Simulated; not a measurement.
A junction of CdSe and CdTe (zinc blende or diamond type) with the (001) plane, the lattice of CdSe, an extra in-plane strain of +2 %, plain interfaces has a valence offset of +0.57 eV and a conduction offset of +0.65 eV (CdTe less CdSe; cell of 6/6 layers).

Plane-wave PAW runs of the program at 420 eV without spin–orbit coupling: superlattices relaxed at PBE give the line-up of the potential, and HSE06 the edges of the strained bulks, on coarser meshes and at the points of PBE's edges. Conduction edges are the lowest valleys, and lattices are PBE's, which mostly lie over measured ones. Materials are held in the type named, stable or not, and perovskites are cubic and untilted by symmetry.

The pair is picked from cases where an offset moves by 0.05 eV or more; larger jumps than 0.2 eV per 1 % of strain, or 0.6 eV, are left out as doubtful line-ups.

Q: How do they change on going to an extra in-plane strain of 0 %, all else kept?

A: The valence offset moves by +0.21 eV to +0.78 eV, and the conduction offset stays within 0.05 eV, at +0.68 eV.
